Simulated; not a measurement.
**Pressure series in Cs2HfI6**

Base system: Cs2HfI6 (space group Fm-3m, No. 225; a = 11.523 Å).

Cell and atoms are relaxed at each pressure.

The values are results of plane-wave PAW DFT at the PBEsol level (unnamed code 420 eV), no spin-orbit coupling, not measurements.

Notes on the quantities. enthalpy: H = E + PV relative to the base's energy.

```json
[
 {"variant": "base", "band gap": "2.02 eV", "enthalpy": "–", "shortest interatomic distance": "2.828 Å"},
 {"variant": "pressure −1 GPa", "band gap": "2.29 eV", "enthalpy": "-0.28 eV/atom", "shortest interatomic distance": "2.845 Å"},
 {"variant": "pressure 0.9 GPa", "band gap": "1.91 eV", "enthalpy": "+0.23 eV/atom", "shortest interatomic distance": "2.816 Å"},
 {"variant": "pressure 2.1 GPa", "band gap": "?", "enthalpy": "+0.52 eV/atom", "shortest interatomic distance": "?"},
 {"variant": "pressure 4.5 GPa", "band gap": "1.63 eV", "enthalpy": "+1.06 eV/atom", "shortest interatomic distance": "?"},
 {"variant": "pressure 9 GPa", "band gap": "1.38 eV", "enthalpy": "+1.99 eV/atom", "shortest interatomic distance": "2.725 Å"},
 {"variant": "pressure 15 GPa", "band gap": "1.10 eV", "enthalpy": "+3.13 eV/atom", "shortest interatomic distance": "2.677 Å"},
 {"variant": "pressure 30 GPa", "band gap": "0.51 eV", "enthalpy": "+5.67 eV/atom", "shortest interatomic distance": "2.588 Å"}
]
```

Q: Some entries are withheld; estimate them.

A: 
- pressure 2.1 GPa, band gap: 1.81 eV
- pressure 2.1 GPa, shortest interatomic distance: 2.799 Å
- pressure 4.5 GPa, shortest interatomic distance: 2.770 Å

With Hf and I present, leaving out spin-orbit coupling can change the band edges. Load acts through the strain it causes; cell and atoms are relaxed under it. Whether these cells are dynamically stable was not tested. Competing high-pressure phases were not computed.
